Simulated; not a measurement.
# Y, element substitutions

The reference is Y in the hcp (Mg type) structure (space group P6_3/mmc, No. 194).

```yaml
crystal:
  lattice:
    - [3.68262, 0.00000, 0.00000]
    - [-1.84131, 3.18925, 0.00000]
    - [0.00000, 0.00000, 5.69845]
  atoms:
    - { symbol: Y, position: [0.33333, 0.66667, 0.75000] }
    - { symbol: Y, position: [0.66667, 0.33333, 0.25000] }
```

Each row replaces one element on all its sites; cell and atoms are relaxed.

Level of theory: DFT with r2SCAN, PAW potentials and a 500 eV plane-wave cutoff, scalar-relativistic without spin-orbit coupling, earlier PAW set.

```tsv
change	shortest interatomic distance	density	c/a ratio
base	3.555 Å	4.41 g/cm³	1.547
Y → La	3.734 Å	6.07 g/cm³	1.581
Y → Gd	[?]	[?]	[?]
Y → Yb	3.654 Å	8.24 g/cm³	1.650
```

Problem. Some entries are withheld; estimate them.

Solution. 
- Y → Gd, shortest interatomic distance: 3.625 Å
- Y → Gd, density: 7.71 g/cm³
- Y → Gd, c/a ratio: 1.624

Other magnetic orders, which the real material may have, were not ruled out. The state of the 4f shell was not checked for lower solutions. Whether these cells are dynamically stable was not tested. Seeded moments were not kept for Y → Yb. Gd was run ferromagnetic; the other final runs are not spin-polarised. This is not the structure that La (double hcp) or Yb (fcc) has at room temperature and ambient pressure. The density computed for Yb is well above that of the real metal, so its row is no guide to real Yb.
